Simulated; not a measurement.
Start of a relaxation of (AlAs)6/(InAs)6 zinc blende (001) superlattice on InAs -2.0%:

```yaml
crystal:
  lattice:
    - [4.29019, 0.00000, 0.00000]
    - [0.00000, 4.29019, 0.00000]
    - [0.00000, 0.00000, 35.25070]
  atoms:
    - { symbol: Al, position: [0.00000, 0.00000, 0.00000] }
    - { symbol: As, position: [0.50000, 0.00000, 0.03890] }
    - { symbol: Al, position: [0.50000, 0.50000, 0.07780] }
    - { symbol: As, position: [0.00000, 0.50000, 0.11670] }
    - { symbol: Al, position: [0.00000, 0.00000, 0.15559] }
    - { symbol: As, position: [0.50000, 0.00000, 0.19449] }
    - { symbol: Al, position: [0.50000, 0.50000, 0.23339] }
    - { symbol: As, position: [0.00000, 0.50000, 0.27229] }
    - { symbol: Al, position: [0.00000, 0.00000, 0.31119] }
    - { symbol: As, position: [0.50000, 0.00000, 0.35009] }
    - { symbol: Al, position: [0.50000, 0.50000, 0.38899] }
    - { symbol: As, position: [0.00000, 0.50000, 0.42789] }
    - { symbol: In, position: [0.00000, 0.00000, 0.47232] }
    - { symbol: As, position: [0.50000, 0.00000, 0.51675] }
    - { symbol: In, position: [0.50000, 0.50000, 0.56119] }
    - { symbol: As, position: [0.00000, 0.50000, 0.60562] }
    - { symbol: In, position: [0.00000, 0.00000, 0.65006] }
    - { symbol: As, position: [0.50000, 0.00000, 0.69449] }
    - { symbol: In, position: [0.50000, 0.50000, 0.73893] }
    - { symbol: As, position: [0.00000, 0.50000, 0.78336] }
    - { symbol: In, position: [0.00000, 0.00000, 0.82780] }
    - { symbol: As, position: [0.50000, 0.00000, 0.87223] }
    - { symbol: In, position: [0.50000, 0.50000, 0.91667] }
    - { symbol: As, position: [0.00000, 0.50000, 0.96110] }
```

All values below come from PBE (plane waves to 420 eV, PAW). Spin–orbit coupling is left out. Its k-point mesh 7×7×1, Fermi–Dirac width 0.01 eV.

Held fixed: cell quantities a, b, angles; free forces relaxed under 0.02 eV/Å.

Q: What does it relax into, and how much energy is released?

A: The energy falls by 0.032 eV, and the end has space group P-4m2, which the start had and the run cannot lower.

```yaml
crystal:
  lattice:
    - [4.29019, 0.00000, 0.00000]
    - [0.00000, 4.29019, 0.00000]
    - [0.00000, 0.00000, 35.04961]
  atoms:
    - { symbol: Al, position: [0.00000, 0.00000, 0.00239] }
    - { symbol: As, position: [0.50000, 0.00000, 0.04086] }
    - { symbol: Al, position: [0.50000, 0.50000, 0.07928] }
    - { symbol: As, position: [0.00000, 0.50000, 0.11771] }
    - { symbol: Al, position: [0.00000, 0.00000, 0.15610] }
    - { symbol: As, position: [0.50000, 0.00000, 0.19449] }
    - { symbol: Al, position: [0.50000, 0.50000, 0.23289] }
    - { symbol: As, position: [0.00000, 0.50000, 0.27128] }
    - { symbol: Al, position: [0.00000, 0.00000, 0.30971] }
    - { symbol: As, position: [0.50000, 0.00000, 0.34813] }
    - { symbol: Al, position: [0.50000, 0.50000, 0.38660] }
    - { symbol: As, position: [0.00000, 0.50000, 0.42438] }
    - { symbol: In, position: [0.00000, 0.00000, 0.46971] }
    - { symbol: As, position: [0.50000, 0.00000, 0.51459] }
    - { symbol: In, position: [0.50000, 0.50000, 0.55954] }
    - { symbol: As, position: [0.00000, 0.50000, 0.60451] }
    - { symbol: In, position: [0.00000, 0.00000, 0.64950] }
    - { symbol: As, position: [0.50000, 0.00000, 0.69449] }
    - { symbol: In, position: [0.50000, 0.50000, 0.73948] }
    - { symbol: As, position: [0.00000, 0.50000, 0.78448] }
    - { symbol: In, position: [0.00000, 0.00000, 0.82944] }
    - { symbol: As, position: [0.50000, 0.00000, 0.87440] }
    - { symbol: In, position: [0.50000, 0.50000, 0.91928] }
    - { symbol: As, position: [0.00000, 0.50000, 0.96461] }
```
